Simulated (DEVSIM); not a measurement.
System: GaP n-i-p diode, at 300 K.

Layer 1 from the left is GaP, thickness (μm) 0.520, Nd (cm⁻³) 5.3e18, τn (s) 2.1e-7, τp (s) 2.1e-7. Layer 2 from the left is GaP, thickness (μm) 45.0, Na (cm⁻³) 3.5e13, τn (s) 2.1e-7, τp (s) 2.1e-7. Layer 3 from the left is GaP, thickness (μm) 12.0, Na (cm⁻³) 2.5e18, τn (s) 2.1e-7, τp (s) 2.1e-7.

Left contact: ohmic. Right contact: ohmic. Voltage is applied to the left contact. Recombination: SRH at mid-gap, radiative. Mobility is μmin + (μ − μmin)/(1 + (N/Nref)^α).

This is a model device: material constants are rounded textbook-type values typed into the input, and sizes, dopings and lifetimes were drawn at random. Values at 300 K.

GaP: gap (eV) 2.26, affinity (eV) 3.8, permittivity 11.1, Nc (cm⁻³) 1.8e19, Nv (cm⁻³) 1.9e19, μn (cm²/Vs) 250, μp (cm²/Vs) 150, μn,min 10, μp,min 10, Nref,n 4.4e18, Nref,p 1e18, αn 0.8, αp 0.85, B (cm³/s) 1e-13.

Simulated with DEVSIM: 1D drift-diffusion, Boltzmann statistics, complete ionisation; no tunnelling, impact ionisation, image-force lowering or self-heating.

Problem. What does the simulation give for the potential step across the device at zero bias, the dark forward voltage at 1 A/cm²?

Solution. potential step across the device at zero bias 2.176 V; dark forward voltage at 1 A/cm² 1.885 V.
